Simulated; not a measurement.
Defect: interstitial Sb in zinc-blende AlSb, charge state +1. Method: PBE, PAW (plane waves to 420 eV).

Settings: 64 host sites, the relaxed PBE lattice, one k-point at (0.250, 0.250, 0.250), smearing 0.01 eV, spin-restricted, no image-charge correction. Static, classical nuclei. Spin-orbit coupling is left out. The charge state is imposed; whether it is stable for some Fermi level was not computed. Sites that were not tried may lie lower. The start lies 0.22 eV above the lowest site run (PBE).

Barriers: single points on a 2×2×2 k-point mesh shifted by half a step at the bands' geometries (they differ from the bands' own by up to 0.17 eV, and are uncertain by about as much).

Relaxed starting cell (atoms counted from 1):

```yaml
crystal:
  lattice:
    - [12.44979, 0.00000, 0.00000]
    - [0.00000, 12.44979, 0.00000]
    - [0.00000, 0.00000, 12.44979]
  atoms:
    - { symbol: Al, position: [0.00375, 0.97853, 0.00307] }
    - { symbol: Al, position: [0.99811, 0.00026, 0.49952] }
    - { symbol: Al, position: [0.99744, 0.51194, 0.99665] }
    - { symbol: Al, position: [0.00113, 0.49841, 0.50435] }
    - { symbol: Al, position: [0.50035, 0.00024, 0.99727] }
    - { symbol: Al, position: [0.50236, 0.99966, 0.50157] }
    - { symbol: Al, position: [0.50516, 0.49844, 0.00034] }
    - { symbol: Al, position: [0.50071, 0.50095, 0.49992] }
    - { symbol: Sb, position: [0.12355, 0.12498, 0.37282] }
    - { symbol: Sb, position: [0.12458, 0.12590, 0.86899] }
    - { symbol: Sb, position: [0.12650, 0.62268, 0.38302] }
    - { symbol: Sb, position: [0.12595, 0.62542, 0.86759] }
    - { symbol: Sb, position: [0.62515, 0.12466, 0.37566] }
    - { symbol: Sb, position: [0.62535, 0.12552, 0.87352] }
    - { symbol: Sb, position: [0.62578, 0.62530, 0.37534] }
    - { symbol: Sb, position: [0.62592, 0.62526, 0.87513] }
    - { symbol: Al, position: [0.99825, 0.26581, 0.24837] }
    - { symbol: Al, position: [0.99674, 0.25326, 0.74903] }
    - { symbol: Al, position: [0.99799, 0.73701, 0.25592] }
    - { symbol: Al, position: [0.00123, 0.75179, 0.74635] }
    - { symbol: Al, position: [0.49872, 0.24901, 0.25172] }
    - { symbol: Al, position: [0.50182, 0.25086, 0.74778] }
    - { symbol: Al, position: [0.50439, 0.75115, 0.24984] }
    - { symbol: Al, position: [0.50105, 0.74923, 0.75021] }
    - { symbol: Sb, position: [0.12510, 0.39770, 0.12426] }
    - { symbol: Sb, position: [0.12608, 0.37068, 0.62385] }
    - { symbol: Sb, position: [0.12850, 0.84663, 0.12779] }
    - { symbol: Sb, position: [0.12563, 0.87939, 0.62467] }
    - { symbol: Sb, position: [0.62464, 0.37066, 0.12529] }
    - { symbol: Sb, position: [0.62585, 0.37702, 0.62503] }
    - { symbol: Sb, position: [0.62548, 0.87938, 0.12481] }
    - { symbol: Sb, position: [0.62603, 0.87352, 0.62526] }
    - { symbol: Al, position: [0.25116, 0.98502, 0.25037] }
    - { symbol: Al, position: [0.25506, 0.99816, 0.75033] }
    - { symbol: Al, position: [0.25477, 0.50818, 0.25398] }
    - { symbol: Al, position: [0.25081, 0.49870, 0.74575] }
    - { symbol: Al, position: [0.75111, 0.99813, 0.25429] }
    - { symbol: Al, position: [0.74957, 0.00071, 0.74874] }
    - { symbol: Al, position: [0.74653, 0.49869, 0.25002] }
    - { symbol: Al, position: [0.75078, 0.50168, 0.75002] }
    - { symbol: Sb, position: [0.37368, 0.12496, 0.12275] }
    - { symbol: Sb, position: [0.37644, 0.12465, 0.62435] }
    - { symbol: Sb, position: [0.38379, 0.62269, 0.12570] }
    - { symbol: Sb, position: [0.37613, 0.62530, 0.62499] }
    - { symbol: Sb, position: [0.86980, 0.12586, 0.12383] }
    - { symbol: Sb, position: [0.87437, 0.12553, 0.62455] }
    - { symbol: Sb, position: [0.86838, 0.62541, 0.12516] }
    - { symbol: Sb, position: [0.87591, 0.62522, 0.62513] }
    - { symbol: Al, position: [0.24924, 0.26585, 0.99741] }
    - { symbol: Al, position: [0.25247, 0.24898, 0.49793] }
    - { symbol: Al, position: [0.25664, 0.73705, 0.99725] }
    - { symbol: Al, position: [0.25064, 0.75117, 0.50358] }
    - { symbol: Al, position: [0.74981, 0.25318, 0.99598] }
    - { symbol: Al, position: [0.74863, 0.25087, 0.50100] }
    - { symbol: Al, position: [0.74718, 0.75181, 0.00041] }
    - { symbol: Al, position: [0.75098, 0.74921, 0.50031] }
    - { symbol: Sb, position: [0.37575, 0.37595, 0.37498] }
    - { symbol: Sb, position: [0.38003, 0.37916, 0.87065] }
    - { symbol: Sb, position: [0.37942, 0.87097, 0.37861] }
    - { symbol: Sb, position: [0.37579, 0.87218, 0.87642] }
    - { symbol: Sb, position: [0.87148, 0.37913, 0.37917] }
    - { symbol: Sb, position: [0.87647, 0.37893, 0.87573] }
    - { symbol: Sb, position: [0.87719, 0.87217, 0.37506] }
    - { symbol: Sb, position: [0.87262, 0.87209, 0.87178] }
    - { symbol: Sb, position: [0.11584, 0.12206, 0.11489] }
```
Cell charge +1.

End state 1 differs by these moves (Å; atoms that move under 0.08 Å are left out):

| atom | element | Δx | Δy | Δz |
|---|---|---|---|---|
| 1 | Al | 0.01 | 0.32 | 0.01 |
| 2 | Al | -0.14 | -0.17 | 0.11 |
| 3 | Al | -0.13 | -0.04 | -0.13 |
| 5 | Al | 0.11 | -0.17 | -0.14 |
| 9 | Sb | -0.05 | -0.08 | 0.32 |
| 11 | Sb | -0.01 | 0.06 | -0.08 |
| 17 | Al | -0.12 | -0.17 | 0.04 |
| 19 | Al | 0.04 | 0.14 | -0.08 |
| 21 | Al | 0.09 | 0.03 | -0.01 |
| 25 | Sb | -0.07 | 0.01 | -0.07 |
| 26 | Sb | 0.00 | 0.08 | 0.04 |
| 27 | Sb | -0.04 | 0.32 | -0.04 |
| 28 | Sb | -0.01 | -0.08 | 0.02 |
| 29 | Sb | 0.04 | 0.08 | 0.00 |
| 41 | Sb | 0.32 | -0.08 | -0.05 |
| 43 | Sb | -0.08 | 0.06 | -0.01 |
| 49 | Al | 0.04 | -0.17 | -0.12 |
| 50 | Al | -0.01 | 0.03 | 0.09 |
| 51 | Al | -0.08 | 0.14 | 0.03 |
| 60 | Sb | -0.05 | -0.03 | -0.08 |
| 62 | Sb | -0.07 | -0.09 | -0.07 |
| 63 | Sb | -0.08 | -0.03 | -0.05 |
| 64 | Sb | 0.08 | 0.08 | 0.08 |
| 65 | Sb | 1.02 | 0.94 | 1.02 |

Problem. Give the forward and backward barriers to end state 1 at the level PBE, PAW.

Solution. forward 0.30 eV, backward 0.23 eV; at the saddle point atom 65 has neighbours Al at 2.80, 2 Al at 2.82, Al at 3.15; 2 Sb at 2.91, Sb at 2.93 Å. The saddle point's order was not checked, and it lies on a symmetry element of the cell, where a band can be held.

End state 2 differs by these moves (Å; atoms that move under 0.08 Å are left out):

```csv
atom,element,Δx,Δy,Δz
1,Al,0.02,0.26,0.02
3,Al,0.00,-0.11,0.01
9,Sb,-0.14,0.34,0.27
10,Sb,0.06,0.00,0.11
12,Sb,-0.05,-0.07,-0.03
17,Al,-0.07,-0.02,0.05
18,Al,0.05,-0.07,0.04
19,Al,-0.12,-0.04,-0.03
21,Al,0.12,0.13,0.08
25,Sb,-0.02,-0.21,-0.02
27,Sb,-0.31,-0.20,-0.31
33,Al,-0.14,-0.87,-0.14
35,Al,-0.06,-0.08,-0.06
41,Sb,0.27,0.33,-0.14
43,Sb,-0.08,-0.01,-0.02
45,Sb,0.11,0.00,0.06
47,Sb,-0.04,-0.07,-0.05
49,Al,0.05,-0.03,-0.06
50,Al,0.07,0.13,0.12
51,Al,-0.03,-0.04,-0.12
53,Al,0.04,-0.07,0.06
59,Sb,0.05,-0.09,0.05
64,Sb,0.05,0.08,0.05
65,Sb,0.86,-0.21,0.86
```

Problem. What forward and backward barriers to end state 2 does PBE, PAW give?

Solution. forward 0.037 eV, backward 0.25 eV; at the saddle point atom 65 has neighbours Al at 2.66, Al at 2.88, Al at 2.90, Al at 2.98; Sb at 2.91, Sb at 2.96, Sb at 3.34, Sb at 3.39, Sb at 3.42 Å. The saddle point's order was not checked.
